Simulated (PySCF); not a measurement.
PySCF 2.14.0, PBE0/def2-svp: NC[SiH]1O[SiH2]O1, 13 atoms. The geometry is a generated start, not checked to be a minimum at this level.

```
Item                                       Value
-------------------------------  ---------------
task                                      energy
method                                      pbe0
basis                                   def2-svp
mol.max_memory                           7000 MB
mf.init_guess                    minao (default)
mf.DIIS                          CDIIS (default)
mf.diis_space                        8 (default)
mf.conv_tol                      1e-09 (default)
mf.grids.level                       3 (default)
basis functions (reference run)              127
grid points (reference run)               163200
```

```xyz
13

N      2.2545     0.2532     0.7947
C      1.1099     0.8968     0.1369
Si    -0.1685    -0.3289    -0.4726
O     -1.0190    -1.1405     0.6987
Si    -2.4220    -0.7079    -0.0656
O     -1.5796     0.3506    -1.0243
H      2.8854     0.9706     1.1525
H      2.7965    -0.2823     0.1154
H      1.4733     1.5008    -0.7010
H      0.6379     1.5794     0.8512
H      0.3807    -1.2729    -1.4799
H     -3.3474     0.0051     0.8438
H     -3.0017    -1.8241    -0.8500
```
Charge 0, spin multiplicity 1.

The reference run uses exact four-centre integrals. One run each, on a shared machine, so no times are given.

Settings tried, all else as in the reference:
- density fitting of J alone, exact K
- COSX exchange (sgx_fit, pjs) with fitted J, mf.with_df.grids_level_i = 1, mf.with_df.grids_level_f = 1
- density fitting
- COSX exchange (sgx_fit, pjs) with fitted J, mf.with_df.grids_level_i = 1, mf.with_df.grids_level_f = 4
- COSX exchange (sgx_fit, pjs) with fitted J, mf.with_df.grids_level_i = 1, mf.with_df.grids_level_f = 2 (default)
- density fitting, auxbasis = def2-universal-jfit
- COSX exchange (sgx_fit, pjs) with fitted J, mf.with_df.grids_level_i = 1, mf.with_df.grids_level_f = 3
- density fitting, auxbasis = autoaux

Question: Sort the settings: which keep to the reference within 0.10 meV/atom in energy, and which don't?

Answer: Within it: density fitting, auxbasis = autoaux. Outside: density fitting; COSX exchange (sgx_fit, pjs) with fitted J, mf.with_df.grids_level_i = 1, mf.with_df.grids_level_f = 1; COSX exchange (sgx_fit, pjs) with fitted J, mf.with_df.grids_level_i = 1, mf.with_df.grids_level_f = 2 (default); density fitting of J alone, exact K; COSX exchange (sgx_fit, pjs) with fitted J, mf.with_df.grids_level_i = 1, mf.with_df.grids_level_f = 4; COSX exchange (sgx_fit, pjs) with fitted J, mf.with_df.grids_level_i = 1, mf.with_df.grids_level_f = 3; density fitting, auxbasis = def2-universal-jfit.

```csv
setting,energy against the reference
"density fitting, auxbasis = autoaux",+0.066 meV/atom
density fitting,−0.16 meV/atom
"COSX exchange (sgx_fit, pjs) with fitted J, mf.with_df.grids_level_i = 1, mf.with_df.grids_level_f = 1",−0.31 meV/atom
"COSX exchange (sgx_fit, pjs) with fitted J, mf.with_df.grids_level_i = 1, mf.with_df.grids_level_f = 2 (default)",−0.33 meV/atom
"density fitting of J alone, exact K",−0.34 meV/atom
"COSX exchange (sgx_fit, pjs) with fitted J, mf.with_df.grids_level_i = 1, mf.with_df.grids_level_f = 4",−0.34 meV/atom
"COSX exchange (sgx_fit, pjs) with fitted J, mf.with_df.grids_level_i = 1, mf.with_df.grids_level_f = 3",−0.34 meV/atom
"density fitting, auxbasis = def2-universal-jfit",+1700 meV/atom
```

Total energies are compared; such shifts often cancel in part in energy differences. sgx_fit (COSX, pjs=True) fits J as well, so its difference is the sum of the grid's shift in exchange and the fit's in Coulomb. def2-universal-jfit is made for Coulomb alone and misses functions that exchange needs. Also tried and not ranked: density fitting, auxbasis = def2-universal-jkfit (same energy as a listed run). The tolerance is a choice made for this comparison.
